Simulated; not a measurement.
The parent structure is PtS (space group P4_2/mmc, No. 131; a = 3.475 Å, c = 6.067 Å). Axes: x, y, z lie along a, b, c of the conventional cell.

Calculations: PBEsol, without spin-orbit coupling.

For the base:

The pressure is -0.01 GPa.

The change: biaxial strain +3.00 %, plane normal [001], relaxed out of plane (Cartesian); in-plane vectors clamped, the third vector and the atoms free.

Task: Predict the new out-of-plane strain.

Result: The out-of-plane strain comes out as -2.44 %.

Task: Predict the new pressure.

Result: The pressure (mean of the normal stresses, compression positive) shrinks by 3.10 GPa to -3.11 GPa.

No phonon test of stability was made.
